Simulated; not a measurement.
Cell of (SrVO3)4/(NaTaO3)4 cubic perovskite (001) superlattice on SrVO3 (NaTaO3 held in this type, which need not be the stable form; untilted, as the cell's symmetry holds it, where a distortion can lie lower; ending in P4mm with a mean c/a of 1.04, so no longer cubic), relaxed at this level with a, b, angles of the cell held:

```
CELL_PARAMETERS angstrom
      3.85821     0.00000     0.00000
      0.00000     3.85821     0.00000
      0.00000     0.00000    32.09152
ATOMIC_POSITIONS crystal
  Sr 0.00000 0.00000 0.00588
  O  0.50000 0.50000 0.00436
  V  0.50000 0.50000 0.06495
  O  0.50000 0.00000 0.06492
  O  0.00000 0.50000 0.06492
  Sr 0.00000 0.00000 0.12508
  O  0.50000 0.50000 0.12480
  V  0.50000 0.50000 0.18469
  O  0.50000 0.00000 0.18482
  O  0.00000 0.50000 0.18482
  Sr 0.00000 0.00000 0.24525
  O  0.50000 0.50000 0.24519
  V  0.50000 0.50000 0.30543
  O  0.50000 0.00000 0.30534
  O  0.00000 0.50000 0.30534
  Sr 0.00000 0.00000 0.36579
  O  0.50000 0.50000 0.36513
  V  0.50000 0.50000 0.42408
  O  0.50000 0.00000 0.42492
  O  0.00000 0.50000 0.42492
  Na 0.00000 0.00000 0.47586
  O  0.50000 0.50000 0.48840
  Ta 0.50000 0.50000 0.54643
  O  0.50000 0.00000 0.55515
  O  0.00000 0.50000 0.55515
  Na 0.00000 0.00000 0.60612
  O  0.50000 0.50000 0.61786
  Ta 0.50000 0.50000 0.67580
  O  0.50000 0.00000 0.68476
  O  0.00000 0.50000 0.68476
  Na 0.00000 0.00000 0.73588
  O  0.50000 0.50000 0.74752
  Ta 0.50000 0.50000 0.80545
  O  0.50000 0.00000 0.81436
  O  0.00000 0.50000 0.81436
  Na 0.00000 0.00000 0.86496
  O  0.50000 0.50000 0.87720
  Ta 0.50000 0.50000 0.93545
  O  0.50000 0.00000 0.94373
  O  0.00000 0.50000 0.94373
```

All values below come from PBE (plane waves to 420 eV, PAW). No spin–orbit coupling; the runs are not spin-polarised. Its k-point mesh 10×10×1, Fermi–Dirac width 0.05 eV.

Question: Give the plane-averaged electrostatic potential energy of an electron along the normal (the smooth PAW potential), about its mean over the cell.

Answer: 
| z (Å) | V (eV) |
|---|---|
| 0.000 | -9.45 |
| 0.594 | -3.63 |
| 1.040 | 4.97 |
| 1.634 | -1.02 |
| 2.229 | -5.40 |
| 2.674 | 1.94 |
| 3.269 | 3.97 |
| 3.863 | -10.19 |
| 4.309 | -7.14 |
| 4.903 | 5.11 |
| 5.349 | 1.74 |
| 5.943 | -5.96 |
| 6.537 | 2.37 |
| 6.983 | 5.29 |
| 7.577 | -7.11 |
| 8.171 | -6.90 |
| 8.617 | 4.10 |
| 9.211 | 1.97 |
| 9.806 | -5.94 |
| 10.251 | -0.85 |
| 10.846 | 5.24 |
| 11.440 | -7.22 |
| 11.886 | -10.15 |
| 12.480 | 3.85 |
| 12.926 | 3.68 |
| 13.520 | -5.48 |
| 14.114 | 0.29 |
| 14.560 | 6.64 |
| 15.154 | 2.11 |
| 15.749 | 2.47 |
| 16.194 | 6.52 |
| 16.789 | 4.20 |
| 17.383 | -6.41 |
| 17.829 | -9.12 |
| 18.423 | 3.74 |
| 19.017 | 5.63 |
| 19.463 | 0.63 |
| 20.057 | 3.83 |
| 20.503 | 7.07 |
| 21.097 | 2.12 |
| 21.691 | -8.88 |
| 22.137 | -6.76 |
| 22.731 | 6.04 |
| 23.326 | 4.12 |
| 23.771 | 0.20 |
| 24.366 | 5.26 |
| 24.960 | 5.57 |
| 25.406 | -0.03 |
| 26.000 | -9.86 |
| 26.594 | 0.25 |
| 27.040 | 6.65 |
| 27.634 | 2.04 |
| 28.080 | 1.00 |
| 28.674 | 6.48 |
| 29.269 | 4.09 |
| 29.714 | -3.32 |
| 30.309 | -9.44 |
| 30.903 | 3.40 |
| 31.349 | 5.75 |
| 31.943 | -6.13 |
